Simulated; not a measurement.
Consider the surface energy of the Pt(111) slab, the mean of its two faces. Reaction: 18 Pt (fcc) → cell A.

Cell A: a slab of Pt (fcc, Fm-3m) cut along (111), 18 atoms, hexagonal cell of 2.81 Å (6.8 Å²), symmetry P-3m1, 39.0 Å thick under 16 Å of vacuum, in-plane vectors held at the crystal's; planes from bottom to top: Pt × 18; all atoms within 0.5 Å of the crystal's sites, so no reconstruction; spin state with PBE: run without spin, k-point mesh 19×19×1.
```xyz
18
Lattice="2.8085 0.0000 0.0000 1.4043 2.4322 0.0000 0.0000 0.0000 54.9833" Properties=species:S:1:pos:R:3 pbc="T T T"
Pt     1.4043     0.8107     8.0032
Pt     2.8085     1.6215    10.3119
Pt     0.0000     0.0000    12.5920
Pt     1.4043     0.8107    14.8781
Pt     2.8085     1.6215    17.1713
Pt     0.0000     0.0000    19.4651
Pt     1.4043     0.8107    21.7583
Pt     2.8085     1.6215    24.0517
Pt     0.0000     0.0000    26.3449
Pt     1.4043     0.8107    28.6384
Pt     2.8085     1.6215    30.9316
Pt     0.0000     0.0000    33.2250
Pt     1.4043     0.8107    35.5182
Pt     2.8085     1.6215    37.8120
Pt     0.0000     0.0000    40.1052
Pt     1.4043     0.8107    42.3913
Pt     2.8085     1.6215    44.6714
Pt     0.0000     0.0000    46.9801
```

Reference: Pt (fcc, Fm-3m), 1 atom in the cell, a perfect crystal on lattice vectors that match the other cells', k-point mesh 19×19×20 on the run's own vectors.

Computed with an electronic-structure code (plane waves, PAW), its PAW set soft_1, cutoff 420 eV, 500 eV for r2SCAN. The structures are at rest with PBE, within the held lattices; other levels are single points on them. Neutral cells; Fermi-Dirac smearing of at most 0.10 eV in the solids, energies taken to zero width. The lattices are those relaxed with PBE, so at other levels the solids can be strained, which adds to the spread. A dispersion term (D3(BJ), or D4 for r2SCAN) was computed beside these levels and is taken off wherever the name lacks it. Nuclei at rest; no vibrational terms. No structure search was made; lower ones may exist. The runs are scalar-relativistic, without spin-orbit coupling. No correction for cell size.

### Question
What value does r2SCAN give?

### Answer
1.76 J/m², for 18 Pt (fcc) → cell A.

### Question
What do PBE+D3(BJ) and r2SCAN+D4 give, and how wide is the spread of these three levels?

### Answer
| Method | value (J/m²) | less r2SCAN |
|---|---|---|
| PBE+D3(BJ) | 2.42 | 0.66 |
| r2SCAN+D4 | 2.06 | 0.30 |

These three levels, which leave out PBE without dispersion, span 0.66 J/m², from r2SCAN (1.76) to PBE+D3(BJ) (2.42).

The program is a first-principles code.
